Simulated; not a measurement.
Start of a relaxation of Sc-slab on GaN-ML (a run towards one local minimum of the spacing) (facing Sc atop Ga, held by symmetry; GaN-ML a predicted or substrate-bound sheet, here free; layers strained to one cell):

```
CELL_PARAMETERS angstrom
      3.20705     0.00000     0.00000
     -1.60352     2.77738     0.00000
      0.00000     0.00000    28.75000
ATOMIC_POSITIONS crystal
  Ga 0.33333 0.66667 0.31304
  N  0.66666 0.33333 0.31304
  Sc 0.33333 0.66667 0.42087
  Sc 0.00000 0.00000 0.50957
  Sc 0.33333 0.66667 0.59826
  Sc 0.00000 0.00000 0.68696
```

All values below come from PBE+D3(BJ) (plane waves to 420 eV, PAW). Scalar-relativistic, without spin–orbit coupling. Its k-point mesh 15×15×1, Fermi–Dirac width 0.05 eV. A dipole correction is on.

Held fixed: the whole cell; x and y of atoms 5, 6 are held; free forces relaxed under 0.012 eV/Å.

What does it relax into, and how much energy is released?

The energy falls by 0.041 eV, and the end has space group P3m1, which the start had and the run cannot lower; the largest move of an atom within the cell is 0.177 Å (N2).

```
CELL_PARAMETERS angstrom
      3.20705     0.00000     0.00000
     -1.60352     2.77738     0.00000
      0.00000     0.00000    28.75000
ATOMIC_POSITIONS crystal
  Ga 0.33333 0.66667 0.30861
  N  0.66667 0.33333 0.30688
  Sc 0.33333 0.66667 0.42469
  Sc 0.00000 0.00000 0.51059
  Sc 0.33333 0.66667 0.60125
  Sc 0.00000 0.00000 0.68971
```
